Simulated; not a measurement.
By PBEsol, the system below comes out a metal.

Data:

```xyz
1
Lattice="2.7456 0.0000 0.0000 -0.9152 2.5886 0.0000 0.9152 1.2943 2.2418" Properties=species:S:1:pos:R:3 pbc="T T T"
W      0.0000     0.0000     0.0000
```

Space group of this cell: Im-3m, bcc (W type). The cell is taken as given; by PBEsol its mean pressure is -4.9 GPa.

Computed with PBEsol (plane waves, PAW).

The current runs along the normal of the first two printed vectors; no spin-orbit coupling. Scaled by the factor s: all lengths (ions clamped). Meshes 26×26×26 and 36×36 across the current in all rows.

| s | mean pressure (GPa) | ballistic conductance per area (both spins) (× 10¹⁵ S/m²) |
|---|---|---|
| 0.98 | 16.0 | ? |
| 1.00 | -4.9 | 0.90 |
| 1.02 | -20.7 | 0.79 |

Problem. Take the slope of the ballistic conductance per area (both spins) against ln s from the two given rows, extrapolate to s = 0.98, and say what the run there gives.

Solution. Slope = (0.79 − 0.90) / ln 1.02 = -5.55 × 10¹⁵ S/m². The line gives 0.90 + (-5.55) × ln 0.98 = 1.01 × 10¹⁵ S/m². The run gives 1.00 × 10¹⁵ S/m², which agrees with the line within the rounding of the table's values.
